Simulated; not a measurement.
## NH2 on monolayer 1H MoS2, one in a 3x3 cell, started at the site 'hollow S-S-S'

Host crystal: monolayer 1H MoS2, with a band gap (PBE, scalar-relativistic without spin-orbit coupling).

Calculation: r2SCAN, at the PBE geometry and the start's symmetry (plane waves to 500 eV, PAW).

Slab: 30 atoms; k 2x2x1, smearing 0.01 eV, dipole-corrected; single point; no symmetry held, on the structure that PBE left; spin-polarised, ending with about 1.0 μB a cell; orders that need a larger cell were not tried, no spin-orbit, no U, no dispersion correction. The program's check for a lower electronic state was not made. At the end it is bonded to S. In PBE it is, or lies within 0.03 eV of, the lowest of the starts that converged; the order may differ at this level.

- adsorption energy against NH3(g) − ½ H2(g) at the same level = 2.54 eV
- change of the step from the bottom to the top vacuum level, against the clean slab = -0.58 eV
- height of the binding atom over the mean of the host atoms within 0.3 Å of the top one = 1.790 Å
- magnetic moment of the cell = 1.00 μB
- nearest host atoms of the binding atom = S at 1.88 Å, S at 3.18 Å, S at 3.18 Å
- note = in the relaxation the adsorbate left its starting site by 1.1 Å
- cost = roughly 6 core-minutes

A negative adsorption energy means that the adsorbate is more stable on the surface than in its reference.
